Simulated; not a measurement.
**Alloy series in HfO2**

Take HfO$_{2}$ in the fluorite structure (space group Fm-3m, No. 225; a = 5.098 Å) as the base.

The other end (x = 1) is ZrO₂ in the fluorite structure (space group Fm-3m, No. 225): 11.16 Å³/atom, gap 3.32 eV; this end may not be an ambient phase.

Zr replaces a fraction x of Hf; each row is one arrangement (x, atoms in the cell, starting space group or random), fully relaxed.

Level of theory: PBE, PAW, cutoff 420 eV, spin-orbit coupling left out, earlier PAW set.

| case | volume per atom | band gap |
|---|---|---|
| base | 11.04 Å³ | 3.75 eV |
| x(Zr) = 0.25, 12 atoms, C2/m | (withheld) | (withheld) |
| x(Zr) = 0.333, 9 atoms, P-3m1 | 11.08 Å³ | 3.50 eV |
| x(Zr) = 0.333, 9 atoms, Immm | 11.08 Å³ | 3.50 eV |
| x(Zr) = 0.5, 12 atoms, I4_1/amd | 11.10 Å³ | 3.47 eV |
| x(Zr) = 0.75, 12 atoms, I4/mmm | 11.13 Å³ | 3.35 eV |
| x(Zr) = 0.75, 12 atoms, Pmmm | 11.13 Å³ | (withheld) |
| x(Zr) = 0.75, 12 atoms, P4/mmm | 11.13 Å³ | 3.31 eV |

Fill in the withheld entries from the trend.


- x(Zr) = 0.25, 12 atoms, C2/m, volume per atom: 11.07 Å³
- x(Zr) = 0.25, 12 atoms, C2/m, band gap: 3.56 eV
- x(Zr) = 0.75, 12 atoms, Pmmm, band gap: 3.33 eV

These are small ordered cells, not random alloys; other orderings at the same x differ. Spin-orbit coupling, missing from the scalar runs, can matter with Hf. Stability against distortions was not tested. This is not the structure that HfO2 has at room temperature and ambient pressure. This is not the structure that ZrO2 has at room temperature and ambient pressure.
